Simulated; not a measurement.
Start of a relaxation of Au-slab on CeO2(111)-slab (a run towards one local minimum of the spacing) (the planes next to the gap being O below and Au above; both layers compressed in plane to one cell that is narrower than either would take by itself):

```
CELL_PARAMETERS angstrom
      7.48783     0.00000     0.00000
     -3.74391     6.48465     0.00000
      0.00000     0.00000    35.24100
ATOMIC_POSITIONS crystal
  O  0.00000 0.00000 0.25538
  O  0.00000 0.50000 0.25538
  O  0.50000 0.00000 0.25538
  O  0.50000 0.50000 0.25538
  Ce 0.16667 0.33333 0.27770
  Ce 0.16667 0.83333 0.27770
  Ce 0.66667 0.33333 0.27770
  Ce 0.66667 0.83333 0.27770
  O  0.33333 0.16667 0.30003
  O  0.33333 0.66667 0.30003
  O  0.83333 0.16667 0.30003
  O  0.83333 0.66667 0.30003
  O  0.16667 0.33333 0.34467
  O  0.16667 0.83333 0.34467
  O  0.66667 0.33333 0.34467
  O  0.66667 0.83333 0.34467
  Ce 0.33333 0.16667 0.36699
  Ce 0.33333 0.66667 0.36699
  Ce 0.83333 0.16667 0.36699
  Ce 0.83333 0.66667 0.36699
  O  0.00000 0.00000 0.38931
  O  0.00000 0.50000 0.38931
  O  0.50000 0.00000 0.38931
  O  0.50000 0.50000 0.38931
  O  0.33333 0.16667 0.43396
  O  0.33333 0.66667 0.43396
  O  0.83333 0.16667 0.43396
  O  0.83333 0.66667 0.43396
  Ce 0.00000 0.00000 0.45628
  Ce 0.00000 0.50000 0.45628
  Ce 0.50000 0.00000 0.45628
  Ce 0.50000 0.50000 0.45628
  O  0.16667 0.33333 0.47860
  O  0.16667 0.83333 0.47860
  O  0.66667 0.33333 0.47860
  O  0.66667 0.83333 0.47860
  Au 0.00000 0.00000 0.54311
  Au 0.14286 0.42857 0.54311
  Au 0.28571 0.85714 0.54311
  Au 0.42857 0.28571 0.54311
  Au 0.57143 0.71429 0.54311
  Au 0.71429 0.14286 0.54311
  Au 0.85714 0.57143 0.54311
  Au 0.19048 0.23809 0.61028
  Au 0.33333 0.66667 0.61028
  Au 0.47619 0.09524 0.61028
  Au 0.61905 0.52381 0.61028
  Au 0.76191 0.95238 0.61028
  Au 0.90476 0.38095 0.61028
  Au 0.04762 0.80952 0.61028
  Au 0.23809 0.04762 0.67745
  Au 0.38095 0.47619 0.67745
  Au 0.52381 0.90476 0.67745
  Au 0.66667 0.33333 0.67745
  Au 0.80952 0.76190 0.67745
  Au 0.95238 0.19048 0.67745
  Au 0.09524 0.61905 0.67745
  Au 0.00000 0.00000 0.74462
  Au 0.14286 0.42857 0.74462
  Au 0.28571 0.85714 0.74462
  Au 0.42857 0.28571 0.74462
  Au 0.57143 0.71429 0.74462
  Au 0.71429 0.14286 0.74462
  Au 0.85714 0.57143 0.74462
```

Calculation: PBE+D3(BJ) (plane waves to 420 eV, PAW). Scalar-relativistic, without spin–orbit coupling; the runs are not spin-polarised; cerium has no Hubbard term. Its k-point mesh 5×5×1, Fermi–Dirac width 0.05 eV. A dipole correction is on.

Held fixed: the whole cell; x and y of atoms 51, 52, 53, 54, 55, 56, 57, 58, 59, 60, 61, 62, 63, 64 are held; free forces relaxed under 0.02 eV/Å.

Task: What does it relax into, and how much energy is released?

Result: The energy falls by 0.939 eV, and the end has space group P3, which the start had and the run cannot lower; the largest move of an atom within the cell is 0.438 Å (Au58). Both layers thicken, as is expected under in-plane compression, so the energy released includes this relief of strain and isn't a binding energy of the contact.

```
CELL_PARAMETERS angstrom
      7.48783     0.00000     0.00000
     -3.74391     6.48465     0.00000
      0.00000     0.00000    35.24100
ATOMIC_POSITIONS crystal
  O  0.00000 0.00000 0.24578
  O  0.99987 0.49994 0.24584
  O  0.50006 0.00013 0.24584
  O  0.50006 0.49994 0.24584
  Ce 0.16666 0.33333 0.26928
  Ce 0.16666 0.83334 0.26928
  Ce 0.66667 0.33333 0.26935
  Ce 0.66667 0.83334 0.26928
  O  0.33299 0.16649 0.29277
  O  0.33333 0.66667 0.29271
  O  0.83351 0.16650 0.29277
  O  0.83350 0.66701 0.29277
  O  0.16693 0.33379 0.33743
  O  0.16687 0.83307 0.33743
  O  0.66667 0.33333 0.33730
  O  0.66621 0.83313 0.33743
  Ce 0.33307 0.16664 0.36079
  Ce 0.33333 0.66667 0.36081
  Ce 0.83336 0.16643 0.36079
  Ce 0.83357 0.66693 0.36079
  O  0.00000 0.00000 0.38425
  O  0.99896 0.49922 0.38445
  O  0.50025 0.00104 0.38445
  O  0.50078 0.49975 0.38445
  O  0.33055 0.16605 0.42924
  O  0.33333 0.66667 0.42870
  O  0.83395 0.16450 0.42924
  O  0.83550 0.66945 0.42924
  Ce 0.00000 0.00000 0.45249
  Ce 0.99976 0.50004 0.45193
  Ce 0.50028 0.00024 0.45193
  Ce 0.49996 0.49972 0.45193
  O  0.16598 0.33653 0.47584
  O  0.17055 0.83402 0.47584
  O  0.66667 0.33333 0.47440
  O  0.66347 0.82945 0.47584
  Au 0.00000 0.00000 0.54967
  Au 0.14248 0.42689 0.54577
  Au 0.28441 0.85752 0.54577
  Au 0.42895 0.28588 0.54806
  Au 0.57311 0.71559 0.54577
  Au 0.71412 0.14306 0.54806
  Au 0.85694 0.57105 0.54806
  Au 0.19109 0.23912 0.61791
  Au 0.33333 0.66667 0.61546
  Au 0.47456 0.09386 0.61711
  Au 0.61930 0.52544 0.61711
  Au 0.76088 0.95197 0.61791
  Au 0.90614 0.38070 0.61711
  Au 0.04803 0.80891 0.61791
  Au 0.23810 0.04762 0.68641
  Au 0.38095 0.47619 0.68586
  Au 0.52381 0.90476 0.68586
  Au 0.66667 0.33333 0.68549
  Au 0.80952 0.76190 0.68641
  Au 0.95238 0.19048 0.68641
  Au 0.09524 0.61905 0.68586
  Au 0.00000 0.00000 0.75705
  Au 0.14286 0.42857 0.75686
  Au 0.28571 0.85714 0.75686
  Au 0.42857 0.28571 0.75665
  Au 0.57143 0.71429 0.75686
  Au 0.71429 0.14286 0.75665
  Au 0.85714 0.57143 0.75665
```
